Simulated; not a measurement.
Functionals compared on a O vacancy (surface) in a 2x1 cell of the 1x1 (101) surface of tetragonal ZrO2 (a metastable polymorph) (cut with top plane O), in the program (plane waves, PAW). The structure was relaxed with PBE; the other rows are single points on it, each with its references at the same level. Cutoff 420 eV (500 eV for r2SCAN). The points keep PBE's geometry, so the relaxation of a polaron and the settling of charge on one site are left out. HSE06 used the coarser mesh 2x3x1.

Model: 35-atom slab, 7.6 Å thick at the start (thin: gaps and levels are the slab's own), 3x3x1 mesh, Fermi-Dirac 0.01 eV, dipole correction, 6 atoms held, the rest relaxed; held to the start's symmetry, so lower structures may exist; spin-polarised, no spin-orbit, no U. The starting moment vanished. These notes are the PBE run's. r2SCAN: The program's check for a lower electronic state was not made. HSE06: The program's check for a lower electronic state was not made.

| functional | formation energy (eV) | magnetic moment of the cell (μB) |
|---|---|---|
| PBE | 5.69 | 0.00 |
| r2SCAN | 6.01 | 0.00 |
| HSE06 | … | 0.00 |

Question: Some entries are withheld; supply them.

Answer: 
- HSE06, formation energy (eV): 5.88

The program is a quantum-chemistry and plane-wave code.
